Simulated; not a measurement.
## C, response to strain

Take C in the diamond structure (space group Fd-3m, No. 227; a = 3.5603 Å) as the base. Axes: x, y, z lie along the cube axes.

Strains are applied to the cell and any free atomic positions relax; under biaxial strain the out-of-plane vector relaxes too.

All numbers come from r2SCAN, spin-orbit coupling left out.

Candidates:
(a) biaxial strain −1.50 %, plane normal [001], relaxed out of plane
(b) biaxial strain −1.00 %, plane normal [001], relaxed out of plane
(c) biaxial strain −3.00 %, plane normal [001], relaxed out of plane
(d) biaxial strain −2.50 %, plane normal [001], relaxed out of plane
(e) biaxial strain −0.50 %, plane normal [001], relaxed out of plane

Notes on the quantities. energy relative to the base: free energy F.

Order them by energy relative to the base, lowest first.

(e) biaxial strain −0.50 %, plane normal [001], relaxed out of plane (+1.1 meV/atom), (b) biaxial strain −1.00 %, plane normal [001], relaxed out of plane (+4.3 meV/atom), (a) biaxial strain −1.50 %, plane normal [001], relaxed out of plane (+9.9 meV/atom), (d) biaxial strain −2.50 %, plane normal [001], relaxed out of plane (+28 meV/atom), (c) biaxial strain −3.00 %, plane normal [001], relaxed out of plane (+41 meV/atom)

No phonon test of stability was made.
